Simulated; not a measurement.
Start of a relaxation of monoclinic HfO2 strained to zinc-blende GaAs (strained as in a stack):

```xyz
12
Lattice="5.3739 0.0833 0.0000 -0.8501 5.3069 0.0000 0.0000 0.0000 5.1473" Properties=species:S:1:pos:R:3 pbc="T T T"
Hf     3.6442     1.6079     2.7944
Hf     0.8796     3.7823     2.3530
Hf     1.3046     1.1288     0.2207
Hf     3.2192     4.2614     4.9266
O      4.8845     0.8817     4.2649
O     -0.3607     4.5085     0.8824
O      0.0643     1.8551     1.6912
O      4.4595     3.5351     3.4561
O      2.9401     0.1697     1.3239
O      1.5837     5.2204     3.8234
O      2.0087     2.5670     3.8976
O      2.5151     2.8232     1.2498
```

Method: PBE (plane waves to 420 eV, PAW). Scalar-relativistic, without spin–orbit coupling. Its k-point mesh 5×5×5, Fermi–Dirac width 0.01 eV.

Held fixed: cell quantities a, b, gamma; free forces relaxed under 0.02 eV/Å.

Q: What does it relax into, and how much energy is released?

A: The energy falls by 0.085 eV, and the end has space group P2_1/c, which the start had and the run cannot lower.

```xyz
12
Lattice="5.3739 0.0833 0.0000 -0.8501 5.3069 0.0000 0.0000 0.0000 5.1117" Properties=species:S:1:pos:R:3 pbc="T T T"
Hf     3.6663     1.6177     2.7526
Hf     0.8575     3.7725     2.3591
Hf     1.2825     1.1191     0.1968
Hf     3.2412     4.2711     4.9150
O      4.9123     0.8128     4.1651
O     -0.3885     4.5774     0.9466
O      0.0365     1.9239     1.6093
O      4.4873     3.4663     3.5024
O      2.9005     0.2123     1.2991
O      1.6233     5.1779     3.8126
O      2.0484     2.5245     3.8549
O      2.4754     2.8657     1.2568
```
